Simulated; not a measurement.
The parent structure is Mg2Sn (space group Fm-3m, No. 225).

```yaml
crystal:
  lattice:
    - [0.00000, 3.38068, 3.38068]
    - [3.38068, 0.00000, 3.38068]
    - [3.38068, 3.38068, 0.00000]
  atoms:
    - { symbol: Sn, position: [0.00000, 0.00000, 0.00000] }
    - { symbol: Mg, position: [0.25000, 0.25000, 0.25000] }
    - { symbol: Mg, position: [0.75000, 0.75000, 0.75000] }
```

Computed with r2SCAN/PAW, scalar-relativistic without spin-orbit coupling.

One change was made to it. Results:

| quantity | base | after |
|---|---|---|
| hole mass (degenerate bands, along [100]) | 0.12, 0.24, 0.24 mₑ (at Γ) | 0.13, 0.24, 0.24 mₑ (at Γ) |
| shortest interatomic distance | 2.928 Å | 2.910 Å |
| smallest direct gap | 2.01 eV | 2.10 eV |

Problem. What was done to the base?
(A) pressure 0.9 GPa
(B) pressure −2 GPa
(C) pressure 9 GPa

Solution. A, pressure 0.9 GPa. For comparison, the hole mass in the other runs: pressure −2 GPa gives 0.11, 0.25, 0.25 mₑ (at Γ); pressure 9 GPa gives 0.16, 0.24, 0.24 mₑ (at Γ).

Load acts through the strain it causes; cell and atoms are relaxed under it. Masses are band curvatures over ±0.01 Å⁻¹ around the edge. Stability against distortions was not tested. No other phases were tried under pressure.
